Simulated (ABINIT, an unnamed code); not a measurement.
An ABINIT input for a self-consistent single point of Cr3Cu (Pm-3m, 4 atoms in the cell) (DFT, LDA (PW92), plane waves, PAW (JTH v2.0 LDA PAW)):

```
# Cr3Cu, JTH v2.0 LDA PAW
pp_dirpath "./"
pseudos "Cr.LDA_PW-JTH.xml, Cu.LDA_PW-JTH.xml"
acell 3.6019200000 3.6019200000 3.6019200000 Angstrom
rprim
         1.0000000000    0.0000000000    0.0000000000
         0.0000000000    1.0000000000    0.0000000000
         0.0000000000    0.0000000000    1.0000000000
natom 4
ntypat 2
znucl 24 29
typat 1 1 1 2
xcart
         0.0000000000    1.8009600000    1.8009600000
         1.8009600000    0.0000000000    1.8009600000
         1.8009600000    1.8009600000    0.0000000000
         0.0000000000    0.0000000000    0.0000000000
      Angstrom
ecut 30
pawecutdg 60
pawxcdev 0
ixc 7
occopt 7
tsmear 0.00367493
nband 40
kptopt 1
ngkpt 12 12 12
nshiftk 1
shiftk 0 0 0
nstep 60
tolvrs 1.0e-11
prtwf 0
prtden 0
enunit 1
```

### Question
Translate this input to the unnamed code.

### Answer
This is the input that was run; spellings and numerical settings could be chosen otherwise.

Unnamed-code input:
```yaml
# Cr3Cu
crystal:
  lattice:
    - [3.601920, 0.000000, 0.000000]
    - [0.000000, 3.601920, 0.000000]
    - [0.000000, 0.000000, 3.601920]
  atoms:
    - { symbol: Cr, position: [0.000000, 0.500000, 0.500000] }
    - { symbol: Cr, position: [0.500000, 0.000000, 0.500000] }
    - { symbol: Cr, position: [0.500000, 0.500000, 0.000000] }
    - { symbol: Cu, position: [0.000000, 0.000000, 0.000000] }
kpoints:
  mp_grid:
    grid: [12, 12, 12]
hamiltonian:
  xc: lda
  pseudopotentials:
    paw: { folder: ./paw }
    kind: paw
scf:
  occupations:
    method: gaussian
    width: 0.1
output:
  forces: true
  eigenvalues: true
  stress: true
```

Basis, cutoffs, solver keys and any potentials are the target program's own. This input uses DFT, LDA (PW92), plane waves, PAW files made with PBE. Both programs use the PW92 parametrisation here, but different PAW files and cutoffs. Both were run: pressure -14.98 GPa in ABINIT and -16.72 in the unnamed code. The unnamed code's pressure is the one without its finite-basis correction.

On ABINIT: the starting cell comes from a database of computed structures (which also holds hypothetical and non-ambient phases and stackings), without a prior relaxation at this level. Spin polarisation is off. With a pressure of about -15 GPa the cell is away from its equilibrium volume at this level.

On the unnamed code: the starting cell comes from a database of computed structures (which also holds hypothetical and non-ambient phases and stackings), without a prior relaxation at this level. Spin polarisation is off. With a pressure of about -17 GPa the cell is away from its equilibrium volume at this level.
